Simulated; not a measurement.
(BaSe)9/(NaI)1 rock salt (001) superlattice on BaSe

A (001) superlattice of 9 layers of BaSe and 1 of NaI (both in the rock salt type), in-plane lattice that of BaSe; the cell holds Ba9Se9Na1I1.

Computed with PBE (plane waves to 420 eV, PAW). Spin–orbit coupling is left out; PBE gaps are too small against experiment; with elements this heavy it can move edges by tenths of an eV. Its k-point mesh 5×5×1, Fermi–Dirac width 0.01 eV.

The period is 33.43 Å. The in-plane lattice vector is 4.707 Å. The strain of bulk NaI held on this lattice, in plane and along the normal is +1.95 %, then -1.04 % and the PBE gap of the superlattice over the mesh and listed points off it is 1.93 eV.

```
CELL_PARAMETERS angstrom
      4.70745     0.00000     0.00000
      0.00000     4.70745     0.00000
      0.00000     0.00000    33.42670
ATOMIC_POSITIONS crystal
  Ba 0.00000 0.00000 0.00515
  Se 0.50000 0.50000 0.00200
  Ba 0.50000 0.50000 0.10214
  Se 0.00000 0.00000 0.10309
  Ba 0.00000 0.00000 0.20237
  Se 0.50000 0.50000 0.20210
  Ba 0.50000 0.50000 0.30180
  Se 0.00000 0.00000 0.30187
  Ba 0.00000 0.00000 0.40143
  Se 0.50000 0.50000 0.40143
  Ba 0.50000 0.50000 0.50106
  Se 0.00000 0.00000 0.50099
  Ba 0.00000 0.00000 0.60050
  Se 0.50000 0.50000 0.60076
  Ba 0.50000 0.50000 0.70072
  Se 0.00000 0.00000 0.69978
  Ba 0.00000 0.00000 0.79771
  Se 0.50000 0.50000 0.80086
  Na 0.50000 0.50000 0.90143
  I  0.00000 0.00000 0.90143
```
